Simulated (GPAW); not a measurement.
A series of runs on ICl3 (P-1, 8 atoms in the cell)

Space group P-1 (No. 2); a = 5.480 Å, b = 5.710 Å, c = 8.393 Å, α = 72.10°, β = 78.78°, γ = 80.83°

```tsv
atom	site	symmetry	x	y	z
I	2i	1	0.1861	0.0000	0.1861
Cl	2i	1	0.1281	0.2753	0.8650
Cl	2i	1	0.2069	0.7281	0.4644
Cl	2i	1	0.4598	0.2717	0.2042
```

Base run A: GPAW 25.7.0 with PBEsol, GPAW PAW datasets PBEsol (made by gpaw-setup), self-consistent single point.

Its settings: mode = pw; ecut = 550 eV; xc = PBEsol; kpts = 4 4 3; mesh shift (steps) = 0 0 0; occupations.name = fermi-dirac; occupations.width = 0.1 eV; nbands = -12; convergence.density = 1e-05 e/electron; convergence.energy = 1e-05 eV/electron; symmetry.symmorphic = false; symmetry.tolerance = 0.0005; maxiter = 120.

The starting cell comes from a database of published, mostly measured structures (it also holds non-ambient and calculated ones), without a prior relaxation at this level.

ΔF is the free energy per atom less that of run A. A dash stands where there is no value to compare (another energy zero or no entropy term, no result, no spin, no clean gap, or a mesh too coarse for one). 

| run | nbands, convergence.bands | ΔF (meV/atom) | pressure (GPa) | largest force (eV/Å) | ending |
|---|---|---|---|---|---|
| A | -12, default | 0.00 | 0.47 | 0.282 | converged |
| B | -4, default | 0.00 | 0.47 | 0.282 | converged |
| C | -4, all | 0.00 | 0.47 | 0.282 | converged |
| D | -4, -2 | 0.00 | 0.47 | 0.282 | converged |
| E | -4, CBM+1.0 | – | – | – | not converged: the energy settled, but there were not enough bands for CBM+1.0 |

Run D against A: The free energy is nearly the same (within 1 meV/atom), the pressure stays at 0.47 GPa and the largest force stays at 0.282 eV/Å.

Run B against A: The free energy is nearly the same (within 1 meV/atom), the pressure stays at 0.47 GPa and the largest force stays at 0.282 eV/Å.

Run C against A: The free energy is nearly the same (within 1 meV/atom), the pressure stays at 0.47 GPa and the largest force stays at 0.282 eV/Å.
